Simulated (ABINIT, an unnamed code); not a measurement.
An unnamed-code input for a self-consistent single point of Ir (Fm-3m, 1 atom in the cell) (DFT, PBEsol, plane waves, PAW files made with PBE):

Unnamed-code input:
```yaml
crystal:
  lattice:
    - [0.00000000, 1.95066700, 1.95066700]
    - [1.95066700, 0.00000000, 1.95066700]
    - [1.95066700, 1.95066700, 0.00000000]
  atoms:
    - { symbol: Ir, position_ang: [0.00000000, 0.00000000, 0.00000000] }
kpoints:
  mp_grid: { grid: [14, 14, 14] }
hamiltonian:
  xc: pbesol
  pseudopotentials: { kind: paw }
scf:
  occupations: { method: gaussian, width: 0.01 Ry }
output:
  forces: true
  eigenvalues: true
  stress: true
```

Write the same calculation as an input for ABINIT.

One input that does it (others would too):

```
# Ir, JTH v2.0 PBE PAW
pp_dirpath "./"
pseudos "Ir.GGA_PBE-JTH.xml"
acell 2.7586597271 2.7586597271 2.7586597271 Angstrom
rprim
         0.0000000000    0.7071067812    0.7071067812
         0.7071067812    0.0000000000    0.7071067812
         0.7071067812    0.7071067812   -0.0000000000
natom 1
ntypat 1
znucl 77
typat 1
xcart
         0.0000000000    0.0000000000    0.0000000000
      Angstrom
ecut 20
pawecutdg 40
pawxcdev 0
ixc -116133
occopt 7
tsmear 0.136 eV
nband 13
kptopt 1
ngkpt 14 14 14
nshiftk 1
shiftk 0 0 0
nstep 50
tolvrs 1.0e-12
prtwf 0
prtden 0
prtvol 1
```

Basis settings and potentials, where a program has them, do not carry over. This input uses DFT, PBEsol, plane waves, PAW (JTH v2.0 PBE PAW, files made for PBE). The width in Ry is rounded to four decimals. Both were run: pressure -18.39 GPa in the unnamed code and -17.91 in ABINIT. The unnamed code's pressure is the one without its finite-basis correction.

On the unnamed code: the starting cell comes from a database of computed structures (which also holds hypothetical and non-ambient phases and stackings), without a prior relaxation at this level. Its lattice was rescaled by a random factor within 2.5 % of one. Spin polarisation is off. With a pressure of about -18 GPa the cell is away from its equilibrium volume at this level.

On ABINIT: the starting cell comes from a database of computed structures (which also holds hypothetical and non-ambient phases and stackings), without a prior relaxation at this level. Its lattice was rescaled by a random factor within 2.5 % of one. Spin polarisation is off. The potentials were made for another functional than the one used. With a pressure of about -18 GPa the cell is away from its equilibrium volume at this level.
